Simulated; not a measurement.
**A computed series for KCl: response to strain**

Consider KCl in the rock salt structure (space group Fm-3m, No. 225).

```
CELL_PARAMETERS angstrom
      0.00000     3.19058     3.19058
      3.19058     0.00000     3.19058
      3.19058     3.19058     0.00000
ATOMIC_POSITIONS crystal
  Cl 0.00000 0.00000 0.00000
  K  0.50000 0.50000 0.50000
```

Cartesian axes are those of the cell as printed.

Strains are applied to the cell and any free atomic positions relax; under biaxial strain the out-of-plane vector relaxes too.

Levels (PAW): PBE (420 eV, no spin-orbit coupling); PBEsol (420 eV, no spin-orbit coupling).

The base cell above is that of PBE; each level relaxes its own structures.

```tsv
case	band gap, PBE	band gap, PBEsol
biaxial strain −2.44 %, plane normal [001], relaxed out of plane	5.17 eV	5.23 eV
biaxial strain +1.26 %, plane normal [110], relaxed out of plane	4.97 eV	5.03 eV
biaxial strain +0.34 %, plane normal [111], relaxed out of plane	5.03 eV	5.08 eV
biaxial strain +1.80 %, plane normal [111], relaxed out of plane	4.94 eV	5.00 eV
isotropic strain −5.54 %	5.67 eV	5.73 eV
isotropic strain −5.50 %	5.67 eV	5.72 eV
isotropic strain −4.84 %	5.58 eV	5.64 eV
isotropic strain −2.25 %	5.28 eV	5.33 eV
isotropic strain +4.20 %	4.67 eV	4.73 eV
uniaxial strain ε_zz = +0.99 %	5.01 eV	5.07 eV
uniaxial strain ε_zz = +3.04 %	4.95 eV	5.00 eV
strain tensor (xx, yy, zz, yz, xz, xy) = (−0.38, −1.14, +1.42, +0.08, +0.10, −0.18) %	5.04 eV	5.09 eV
```

PBE lies below PBEsol in every row, by 0.05 eV to 0.06 eV. Near ties aside, they put the cases in the same order.

A biaxial case was relaxed in a doubled cell and then solved in the primitive one. Whether these cells are dynamically stable was not tested.
